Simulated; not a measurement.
**CsSnI3, response to strain**

Start from CsSnI3 in the cubic perovskite structure (space group Pm-3m, No. 221; a = 6.1305 Å). Axes: x, y, z lie along the cube axes.

Strains are applied to the cell and any free atomic positions relax; under biaxial strain the out-of-plane vector relaxes too.

Calculations: PBEsol, no SOC.

Notes on the quantities. pressure: mean of the normal stresses, compression positive.

```csv
case,volume per atom,pressure
base,46.08 Å³,0.0 GPa
"biaxial strain −3.00 %, plane normal [001], relaxed out of plane",43.66 Å³,1.2 GPa
"biaxial strain −2.40 %, plane normal [001], relaxed out of plane",44.13 Å³,0.9 GPa
"biaxial strain −1.80 %, plane normal [001], relaxed out of plane",44.62 Å³,0.7 GPa
"biaxial strain −1.20 %, plane normal [001], relaxed out of plane",45.10 Å³,0.4 GPa
"biaxial strain −0.60 %, plane normal [001], relaxed out of plane",(withheld),(withheld)
```

Problem. Fill in the withheld entries from the trend.

Solution. 
- biaxial strain −0.60 %, plane normal [001], relaxed out of plane, volume per atom: 45.59 Å³
- biaxial strain −0.60 %, plane normal [001], relaxed out of plane, pressure: 0.2 GPa

No phonon test of stability was made. All final runs are without spin polarisation. Many cubic perovskites are stable only at high temperature; tilts and polar distortions were not tested.
